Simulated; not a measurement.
## Response to strain in KTaO3

Take KTaO3 in the cubic perovskite structure (space group Pm-3m, No. 221; a = 3.989 Å) as the base. Axes: x, y, z lie along the cube axes.

Strains are applied to the cell, with the other cell strains held at zero, except that under biaxial strain the out-of-plane vector relaxes. Symmetry keeps all atoms at their ideal fractional positions, so polar off-centring of Ta, which tensile strain can favour, is excluded.

Calculations: DFT with r2SCAN, PAW potentials and a 500 eV plane-wave cutoff, without spin-orbit coupling, earlier PAW set.

Notes on the quantities. energy relative to the base: free energy F.

| variant | shortest interatomic distance | energy relative to the base | band gap |
|---|---|---|---|
| base | 199.5 pm | 0 meV/atom | 2.64 eV |
| biaxial strain −1.65 %, plane normal [001], relaxed out of plane | 196.2 pm | +12 meV/atom | 2.68 eV |
| biaxial strain −0.97 %, plane normal [001], relaxed out of plane | 197.5 pm | +4.0 meV/atom | 2.67 eV |
| uniaxial strain ε_yy = +4.86 % | 199.5 pm | +37 meV/atom | 2.45 eV |
| uniaxial strain ε_zz = +5.55 % | 199.5 pm | ___ | 2.42 eV |
| tensor shear ε_yz = +2.79 % | 199.5 pm | +13 meV/atom | 2.50 eV |
| tensor shear ε_xz = +0.80 % | 199.5 pm | +1.1 meV/atom | 2.61 eV |
| tensor shear ε_xz = +3.87 % | 199.5 pm | +26 meV/atom | 2.42 eV |

Task: Some entries are withheld; estimate them.

Result: 
- uniaxial strain ε_zz = +5.55 %, energy relative to the base: +47 meV/atom

With Ta present, leaving out spin-orbit coupling can change the band edges. Whether these cells are dynamically stable was not tested.
